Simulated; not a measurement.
Point defect H interstitial started on C in 4H silicon carbide

All values below come from PBE, PAW (plane waves to 420 eV). The supercell holds 96 host sites (3×2×1 repeats of the orthorhombic cell, which is twice the hexagonal unit cell), with a 2×2×2 shifted k-point sampling for the final energies. Site at the start: bound to C(k), open side. Charged cells carry a point-charge image correction with potential alignment at far atoms. Dielectric constants: PBE linear response of the host. Host gap at this level: 2.23 eV. Finite-size and sampling errors can reach tenths of an eV here. Levels are measured in PBE's own, too narrow, gap. Spin–orbit coupling is left out. Each state is the lowest found from its start.

Formation energies E_f are given with the Fermi level at the valence-band maximum. Chemical conditions: C-rich (Δμ(H) = -0.32 eV, bounded by CH4 molecule; only phases computed here count, gases as isolated molecules at 0 K); Si-rich (Δμ(H) = -0.22 eV, bounded by CH4 molecule; only phases computed here count, gases as isolated molecules at 0 K). Reference phases: H: H2 molecule in a box.

The name describes the start; the neighbours show where the added atom ended. For charges 0 and −1 only the nearest silicon atoms are listed; carbon atoms follow from about 2.2 Å.

| charge | moment (μB) | largest move off a lattice site (Å) | neighbours of the added atom at the end (Å) | image correction with alignment (eV) | E_f, C-rich (eV) | E_f, Si-rich (eV) |
|---|---|---|---|---|---|---|
| +1 | not spin-polarised | 0.19 | C 1.12, Si 1.79, C 2.07, Si 2.08, Si 2.09, C 2.38, C 2.39 | 0.21 | 1.44 | 1.34 |
| 0 | 1.0 | 0.03 | Si 1.88, Si 1.89, Si 1.90, Si 1.90 | 0.00 | 3.16 | 3.06 |
| −1 | not spin-polarised | 0.09 | Si 1.80, Si 1.83, Si 1.83, Si 1.83 | 0.15 | 3.81 | 3.71 |

No other site or start that was run ended lower by more than 0.1 eV.

Transition levels above the valence-band maximum: ε(+1/0) = 1.73 eV; ε(0/−1) = 0.65 eV. On the lower envelope of the bound states, inside the gap: (+1/−1) at 1.19 eV; the others aren't thermodynamic.

Flagged in the runs: a host whose relaxation on this sampling wasn't shown to rest.
